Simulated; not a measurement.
**A computed series for BeS: response to strain**

The reference is BeS in the zinc blende structure (space group F-43m, No. 216; a = 4.8761 Å). Axes: x, y, z lie along the cube axes.

Strains are applied to the cell and any free atomic positions relax.

Level of theory: PBE (PAW; 420 eV plane waves; without spin-orbit coupling).

Notes on the quantities. pressure: mean of the normal stresses, compression positive.

```csv
change,electron mass,band gap,pressure
base,"0.84 mₑ along k, 0.29 mₑ across (at X)",3.15 eV,0.0 kbar
uniaxial strain ε_zz = −2.50 %,"0.79 mₑ along k, 0.29 mₑ across (at X)",2.87 eV,24.6 kbar
uniaxial strain ε_zz = −1.00 %,"0.82 mₑ along k, 0.29 mₑ across (at X)",3.04 eV,9.5 kbar
uniaxial strain ε_zz = −0.50 %,"0.83 mₑ along k, 0.29 mₑ across (at X)",3.09 eV,4.7 kbar
uniaxial strain ε_zz = +0.50 %,"0.84 mₑ along k, 0.29 mₑ across (at X)",3.13 eV,-4.6 kbar
uniaxial strain ε_zz = +1.00 %,"0.83 mₑ along k, 0.29 mₑ across (at X)",(withheld),(withheld)
uniaxial strain ε_zz = +1.50 %,"0.83 mₑ along k, 0.29 mₑ across (at X)",3.11 eV,-13.5 kbar
uniaxial strain ε_zz = +2.00 %,"0.83 mₑ along k, 0.30 mₑ across (at X)",3.10 eV,-17.8 kbar
uniaxial strain ε_zz = +2.50 %,"0.83 mₑ along k, 0.30 mₑ across (at X)",3.09 eV,-22.0 kbar
uniaxial strain ε_zz = +3.00 %,"0.83 mₑ along k, 0.30 mₑ across (at X)",3.08 eV,-26.1 kbar
```

### Question
Complete the table.

### Answer

- uniaxial strain ε_zz = +1.00 %, band gap: 3.12 eV
- uniaxial strain ε_zz = +1.00 %, pressure: -9.1 kbar

Masses are band curvatures over ±0.01 Å⁻¹ around the edge. Along k means along the line from Γ to the band edge. Stability against distortions was not tested.
